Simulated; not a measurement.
Cell and atoms of molten Hf18O35F: The frame is taken from the liquid, at a set temperature of 3300 K (mean kinetic temperature of the stretch 3243 K), run with the CHGNet potential and a short-range wall. O and F atoms were pushed apart under 1.9 Å during the dynamics, to hinder bonds among them. The volume is set by the preparation, not predicted. It is a model cell: composition and starting density were chosen by hand, and all elements were melted together. Formal charges leave 1 electron over. Levels lie close to the Fermi energy in this frame, and no moments were tried. The stretch lasted under a few ps.

```yaml
crystal:
  lattice:
    - [8.87636, 0.00000, 0.00000]
    - [0.00000, 8.87636, 0.00000]
    - [0.00000, 0.00000, 8.87636]
  atoms:
    - { symbol: Hf, position: [0.12553, 0.35747, 0.51252] }
    - { symbol: Hf, position: [0.91934, 0.84433, 0.55647] }
    - { symbol: Hf, position: [0.77498, 0.22397, 0.33892] }
    - { symbol: Hf, position: [0.26422, 0.72980, 0.55561] }
    - { symbol: Hf, position: [0.95030, 0.94612, 0.08393] }
    - { symbol: Hf, position: [0.60655, 0.75045, 0.20004] }
    - { symbol: Hf, position: [0.30908, 0.84886, 0.21298] }
    - { symbol: Hf, position: [0.36163, 0.18741, 0.76019] }
    - { symbol: Hf, position: [0.84758, 0.18109, 0.68952] }
    - { symbol: Hf, position: [0.71137, 0.48945, 0.96517] }
    - { symbol: Hf, position: [0.08185, 0.30080, 0.02526] }
    - { symbol: Hf, position: [0.00363, 0.61181, 0.81582] }
    - { symbol: Hf, position: [0.55226, 0.87490, 0.80209] }
    - { symbol: Hf, position: [0.48080, 0.10999, 0.07140] }
    - { symbol: Hf, position: [0.98656, 0.56815, 0.24447] }
    - { symbol: Hf, position: [0.46739, 0.07283, 0.41255] }
    - { symbol: Hf, position: [0.64762, 0.54866, 0.56702] }
    - { symbol: Hf, position: [0.40096, 0.43467, 0.22724] }
    - { symbol: O, position: [0.66802, 0.25534, 0.10264] }
    - { symbol: O, position: [0.55279, 0.44935, 0.76601] }
    - { symbol: O, position: [0.73359, 0.87729, 0.03055] }
    - { symbol: O, position: [0.48903, 0.20690, 0.26469] }
    - { symbol: O, position: [0.88121, 0.33929, 0.89054] }
    - { symbol: O, position: [0.80466, 0.62044, 0.11564] }
    - { symbol: O, position: [0.91892, 0.36499, 0.39384] }
    - { symbol: O, position: [0.29038, 0.52550, 0.57871] }
    - { symbol: O, position: [0.24623, 0.04574, 0.10798] }
    - { symbol: O, position: [0.00146, 0.44847, 0.67004] }
    - { symbol: O, position: [0.12167, 0.79010, 0.71062] }
    - { symbol: O, position: [0.18336, 0.44703, 0.28174] }
    - { symbol: O, position: [0.10834, 0.80486, 0.17523] }
    - { symbol: O, position: [0.35072, 0.96192, 0.77097] }
    - { symbol: O, position: [0.50718, 0.75197, 0.64272] }
    - { symbol: O, position: [0.20319, 0.33433, 0.79950] }
    - { symbol: O, position: [0.07753, 0.68279, 0.43890] }
    - { symbol: O, position: [0.53165, 0.53543, 0.08784] }
    - { symbol: O, position: [0.04875, 0.54719, 0.03748] }
    - { symbol: O, position: [0.77905, 0.94896, 0.71952] }
    - { symbol: O, position: [0.98039, 0.10937, 0.57294] }
    - { symbol: O, position: [0.03146, 0.10616, 0.94769] }
    - { symbol: O, position: [0.78908, 0.64002, 0.77817] }
    - { symbol: O, position: [0.57025, 0.41722, 0.36912] }
    - { symbol: O, position: [0.56037, 0.14585, 0.85768] }
    - { symbol: O, position: [0.88843, 0.96684, 0.38902] }
    - { symbol: O, position: [0.53315, 0.93622, 0.27592] }
    - { symbol: O, position: [0.63716, 0.11156, 0.51409] }
    - { symbol: O, position: [0.29459, 0.20447, 0.50635] }
    - { symbol: O, position: [0.31704, 0.91409, 0.42490] }
    - { symbol: O, position: [0.73565, 0.35680, 0.60095] }
    - { symbol: O, position: [0.29262, 0.31931, 0.04350] }
    - { symbol: O, position: [0.77334, 0.67316, 0.39865] }
    - { symbol: O, position: [0.44107, 0.65094, 0.31524] }
    - { symbol: O, position: [0.46178, 0.83504, 0.03438] }
    - { symbol: F, position: [0.95391, 0.14589, 0.22032] }
```

Method: PBE, scalar-relativistic without spin-orbit coupling (plane waves to 420 eV, PAW). Sampling: the zone centre alone; Fermi-Dirac width 0.1 eV; no spin polarisation, though the count of electrons is odd. One k-point is coarse where levels lie close to the Fermi energy, as here: forces can move by some tenths of an eV/Å on a denser mesh.

**Question.** What static pressure (without the ions' kinetic part) does the frame have on this sampling and cutoff?

**Answer.** 10.57 GPa

**Question.** What forces act on the atoms?

**Answer.** 
```json
[
 {"atom": "Hf1", "Fx": "2.12", "Fy": "1.10", "Fz": "1.10"},
 {"atom": "Hf2", "Fx": "-1.23", "Fy": "0.42", "Fz": "-1.62"},
 {"atom": "Hf3", "Fx": "-4.71", "Fy": "-0.03", "Fz": "0.23"},
 {"atom": "Hf4", "Fx": "2.28", "Fy": "0.75", "Fz": "0.46"},
 {"atom": "Hf5", "Fx": "-0.42", "Fy": "0.29", "Fz": "-0.03"},
 {"atom": "Hf6", "Fx": "6.06", "Fy": "-5.05", "Fz": "-1.40"},
 {"atom": "Hf7", "Fx": "-1.57", "Fy": "0.54", "Fz": "-1.39"},
 {"atom": "Hf8", "Fx": "-1.03", "Fy": "3.09", "Fz": "-2.77"},
 {"atom": "Hf9", "Fx": "-8.15", "Fy": "3.46", "Fz": "8.29"},
 {"atom": "Hf10", "Fx": "-2.14", "Fy": "-4.82", "Fz": "-3.69"},
 {"atom": "Hf11", "Fx": "-0.66", "Fy": "0.44", "Fz": "-1.48"},
 {"atom": "Hf12", "Fx": "1.57", "Fy": "-1.93", "Fz": "-0.31"},
 {"atom": "Hf13", "Fx": "2.63", "Fy": "1.95", "Fz": "3.13"},
 {"atom": "Hf14", "Fx": "0.64", "Fy": "-0.47", "Fz": "-1.44"},
 {"atom": "Hf15", "Fx": "-1.06", "Fy": "2.19", "Fz": "3.69"},
 {"atom": "Hf16", "Fx": "-5.83", "Fy": "2.02", "Fz": "8.05"},
 {"atom": "Hf17", "Fx": "-2.42", "Fy": "-2.16", "Fz": "0.23"},
 {"atom": "Hf18", "Fx": "1.26", "Fy": "-1.18", "Fz": "0.73"},
 {"atom": "O19", "Fx": "2.11", "Fy": "0.45", "Fz": "0.24"},
 {"atom": "O20", "Fx": "0.44", "Fy": "1.38", "Fz": "1.44"},
 {"atom": "O21", "Fx": "1.72", "Fy": "1.63", "Fz": "0.39"},
 {"atom": "O22", "Fx": "-2.06", "Fy": "3.39", "Fz": "-2.29"},
 {"atom": "O23", "Fx": "-0.27", "Fy": "1.08", "Fz": "0.70"},
 {"atom": "O24", "Fx": "-0.33", "Fy": "0.76", "Fz": "0.82"},
 {"atom": "O25", "Fx": "2.40", "Fy": "2.53", "Fz": "-1.42"},
 {"atom": "O26", "Fx": "-0.13", "Fy": "-2.85", "Fz": "-0.58"},
 {"atom": "O27", "Fx": "2.75", "Fy": "-0.66", "Fz": "1.34"},
 {"atom": "O28", "Fx": "-0.31", "Fy": "1.32", "Fz": "-0.59"},
 {"atom": "O29", "Fx": "-3.07", "Fy": "-0.50", "Fz": "1.37"},
 {"atom": "O30", "Fx": "-1.63", "Fy": "-0.65", "Fz": "1.20"},
 {"atom": "O31", "Fx": "-4.57", "Fy": "-1.78", "Fz": "-1.15"},
 {"atom": "O32", "Fx": "-0.24", "Fy": "1.00", "Fz": "-0.47"},
 {"atom": "O33", "Fx": "-0.23", "Fy": "-2.02", "Fz": "-2.50"},
 {"atom": "O34", "Fx": "-0.52", "Fy": "-1.72", "Fz": "-0.13"},
 {"atom": "O35", "Fx": "-1.19", "Fy": "0.61", "Fz": "-0.33"},
 {"atom": "O36", "Fx": "0.23", "Fy": "1.87", "Fz": "-1.67"},
 {"atom": "O37", "Fx": "1.51", "Fy": "-0.74", "Fz": "-3.05"},
 {"atom": "O38", "Fx": "-0.10", "Fy": "-0.50", "Fz": "-0.38"},
 {"atom": "O39", "Fx": "7.32", "Fy": "-1.09", "Fz": "-3.99"},
 {"atom": "O40", "Fx": "-1.93", "Fy": "-3.32", "Fz": "-1.09"},
 {"atom": "O41", "Fx": "-0.02", "Fy": "0.61", "Fz": "-0.08"},
 {"atom": "O42", "Fx": "2.57", "Fy": "0.79", "Fz": "2.57"},
 {"atom": "O43", "Fx": "-0.31", "Fy": "-1.22", "Fz": "0.28"},
 {"atom": "O44", "Fx": "-1.42", "Fy": "-0.83", "Fz": "-2.48"},
 {"atom": "O45", "Fx": "2.60", "Fy": "-1.05", "Fz": "-3.94"},
 {"atom": "O46", "Fx": "5.13", "Fy": "0.92", "Fz": "2.14"},
 {"atom": "O47", "Fx": "0.35", "Fy": "0.16", "Fz": "2.12"},
 {"atom": "O48", "Fx": "-2.95", "Fy": "-1.80", "Fz": "0.78"},
 {"atom": "O49", "Fx": "1.79", "Fy": "-1.72", "Fz": "-0.98"},
 {"atom": "O50", "Fx": "5.02", "Fy": "-0.70", "Fz": "1.19"},
 {"atom": "O51", "Fx": "0.06", "Fy": "0.90", "Fz": "1.56"},
 {"atom": "O52", "Fx": "-2.71", "Fy": "2.26", "Fz": "0.44"},
 {"atom": "O53", "Fx": "-0.67", "Fy": "0.22", "Fz": "-1.30"},
 {"atom": "F54", "Fx": "1.31", "Fy": "0.69", "Fz": "-1.94"}
]
```
(forces in eV/Å)
